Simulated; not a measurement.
Terminations of the (111) face of monoclinic ZrO2 against the chemical potential of O. Δμ(O) runs from -5.13 eV (Zr-rich) to 0 (O-rich), a span set by the bulk's formation energy; reservoirs: ½ O2(g), hcp Zr. Values are surface energies in J/m², without vibrational terms. Labels give the top and bottom planes; other terminations than these are not in the comparison.

The numbers are results of PBE (plane waves to 420 eV, PAW), not measurements.

Terminations: 2 O / 2 O (stoichiometric); 2 O / 2 O (excess 4 O); 2 O / 2 O (excess 2 Zr).

Problem. Which termination is lowest at each limit, and at what surface energy?

Solution. Zr-rich: 2 O / 2 O (stoichiometric), 1.09 J/m²; O-rich: 2 O / 2 O (stoichiometric), 1.09 J/m².
